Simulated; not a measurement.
**PBE against PBEsol: RuO2, pressure −2 GPa**

Take RuO2 in the rutile structure (space group P4_2/mnm, No. 136; a = 4.523 Å, c = 3.119 Å) as the base.

(Cell as relaxed with PBE.)

Levels (PAW): PBE (420 eV, no spin-orbit coupling); PBEsol (420 eV, spin-orbit coupling left out).

Each level relaxes its own structure.

```json
[
 {"base": "volume per atom", "PBE": "10.64 Å³", "PBEsol": "10.28 Å³"},
 {"base": "lattice parameter a", "PBE": "4.523 Å", "PBEsol": "4.466 Å"},
 {"base": "band gap", "PBE": "zero", "PBEsol": "zero"}
]
```

Modification: hydrostatic tension (pressure −2 GPa).

| quantity | PBE | PBEsol |
|---|---|---|
| band gap | zero | zero |
| shortest interatomic distance | 1.962 Å | 1.939 Å |
| c/a ratio | 0.688 | 0.691 |

PBE's shortest interatomic distance lies 0.023 Å above PBEsol's (1.2 %); PBE's c/a ratio lies 0.003 below PBEsol's; the two agree on the band gap. Neither level is exact; PBEsol is the comparison here, not a measurement.

Load acts through the strain it causes; cell and atoms are relaxed under it. Stability against distortions was not tested. No Hubbard U is applied; rutile RuO2 is a metal in experiment too. All final runs are without spin polarisation.
